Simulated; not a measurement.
# Element substitutions in CsGeBr3

The reference is CsGeBr₃ in the cubic perovskite structure (space group Pm-3m, No. 221; a = 5.6096 Å; a cell from a computed database, its experimental status unchecked).

Each row replaces one element on all its sites; cell and atoms are relaxed.

Calculations: PBE, PAW, 420 eV (scalar-relativistic without spin-orbit coupling), earlier PAW set.

```json
[
 {"change": "base", "band gap": "0.76 eV", "shortest interatomic distance": "2.805 Å"},
 {"change": "Br → As", "band gap": "zero", "shortest interatomic distance": "2.607 Å"},
 {"change": "Br → F", "band gap": "2.05 eV", "shortest interatomic distance": "2.281 Å"},
 {"change": "Cs → Na", "band gap": "0.51 eV", "shortest interatomic distance": "2.752 Å"}
]
```

No phonon test of stability was made. As relaxed here, CsGeAs3, CsGeF3 and NaGeBr3 are hypothetical phases, not in the database extracts checked. All final runs are without spin polarisation. Many cubic perovskites are stable only at high temperature; tilts and polar distortions were not tested.
